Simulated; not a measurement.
```
CELL_PARAMETERS angstrom
      7.52646     0.00000     0.00000
     -3.76323     6.51810     0.00000
      0.00000     0.00000    27.83800
ATOMIC_POSITIONS crystal
  B  0.11117 0.22237 0.33073
  B  0.11163 0.55569 0.33041
  B  0.11121 0.88883 0.33073
  B  0.44404 0.22216 0.33212
  B  0.44431 0.55594 0.33041
  B  0.44406 0.88837 0.33041
  B  0.77784 0.22188 0.33212
  B  0.77812 0.55596 0.33212
  B  0.77763 0.88879 0.33073
  N  0.22224 0.11123 0.33005
  N  0.22242 0.44456 0.32898
  N  0.22215 0.77758 0.32898
  N  0.55518 0.11089 0.33157
  N  0.55571 0.44482 0.33157
  N  0.55544 0.77785 0.32898
  N  0.88877 0.11101 0.33005
  N  0.88911 0.44429 0.33157
  N  0.88899 0.77776 0.33005
  Pd 0.18939 0.23762 0.43338
  Pd 0.33333 0.66667 0.43402
  Pd 0.47611 0.09511 0.43262
  Pd 0.61900 0.52389 0.43262
  Pd 0.76238 0.95177 0.43338
  Pd 0.90489 0.38100 0.43262
  Pd 0.04823 0.81061 0.43338
  Pd 0.38154 0.47599 0.51243
  Pd 0.52401 0.90554 0.51243
  Pd 0.66667 0.33333 0.51211
  Pd 0.80816 0.76115 0.51222
  Pd 0.95299 0.19184 0.51222
  Pd 0.09446 0.61846 0.51243
  Pd 0.23885 0.04701 0.51222
  Pd 0.42857 0.28571 0.58960
  Pd 0.57143 0.71429 0.58976
  Pd 0.71429 0.14286 0.58960
  Pd 0.85714 0.57143 0.58960
  Pd 0.00000 0.00000 0.58942
  Pd 0.14286 0.42857 0.58976
  Pd 0.28571 0.85714 0.58976
  Pd 0.19048 0.23810 0.66868
  Pd 0.33333 0.66667 0.66883
  Pd 0.47619 0.09524 0.66874
  Pd 0.61905 0.52381 0.66874
  Pd 0.76190 0.95238 0.66868
  Pd 0.90476 0.38095 0.66874
  Pd 0.04762 0.80952 0.66868
```

Computed with PBE+D3(BJ) (plane waves to 420 eV, PAW). Scalar-relativistic, without spin–orbit coupling. Its k-point mesh 5×5×1, Fermi–Dirac width 0.05 eV. A dipole correction is on.

Name the layers and their stacking, and give its binding and band alignment.

Pd-slab (√7×√7) on hBN (3×3), twisted by 19.1° (the planes next to the gap being B/N below and Pd above; layers strained to one cell); the local minimum reached from a spacing of 3.1 Å, and another start can end elsewhere.
* **step of the vacuum level across the stack (top less bottom)**: +0.99 eV
* **in-plane strain of Pd-slab against the same thin slab relaxed alone**: +5.2 %
* **interaction energy of the frozen layers**: -38.8 meV/Å²
* **end of the close start of the same cell**: spacing 2.81 Å, energy 0.0 meV/Å² against this one
* **interaction energy without the D3 term at this geometry**: +4.3 meV/Å²
* **work functions of the lower and upper faces**: 4.18 and 5.17 eV
* **electron and hole barriers of hBN, by shifting the isolated sheet's edges rigidly with the potential inside it**: 2.87 and 1.80 eV
* **work function of the free Pd-slab face**: 5.18 eV
* **electron barrier by the Schottky–Mott rule, from the layers frozen as in the stack**: 4.13 eV
